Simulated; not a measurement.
Amorphous cells of O, Zr: the gap between the highest filled and lowest empty level at the zone centre, by PBE and by a single point of r2SCAN on the same geometry (PBE, scalar-relativistic without spin-orbit coupling (plane waves to 420 eV, PAW); r2SCAN at 500 eV). The networks come from melt-quench runs on the CHGNet potential at compositions and starting densities chosen by hand, with anions pushed apart in the CHGNet dynamics, and DFT then relaxed them. The cells are small and were quenched far faster than real films, so single cells scatter. Defect or tail levels can set these gaps. The rows are the first to finish with both values and no moments.

| cell | PBE gap x (eV) | r2SCAN gap y (eV) |
|---|---|---|
| A (Zr40O80, 5.53 g/cm3) | 3.18 | 3.62 |
| B (Zr40O80, 5.53 g/cm3) | 3.26 | 3.69 |
| C (Zr36O72, 5.28 g/cm3) | 3.29 | 3.73 |
| D (Zr24O48, 5.22 g/cm3) | 3.51 | withheld |
| E (Zr20O40, 5.67 g/cm3) | 3.55 | 4.01 |
| F (Zr16O32, 5.23 g/cm3) | 3.69 | 4.15 |
| G (Zr24O48, 5.06 g/cm3) | 3.71 | 4.16 |
| H (Zr24O48, 5.57 g/cm3) | 3.72 | 4.19 |

**Question.** Fit a straight line through the 7 full rows and predict the withheld value for D (Zr24O48, 5.22 g/cm3).

**Answer.** Means: x = 3.486, y = 3.936. Slope = Σ(Δx Δy) / Σ(Δx²) = 0.3507 / 0.3338 = 1.05; the r.m.s. residual is 0.007. Prediction: 3.936 + 1.05 × (3.51 − 3.486) = 3.96. The run gave 3.96, on the line to the digits shown.
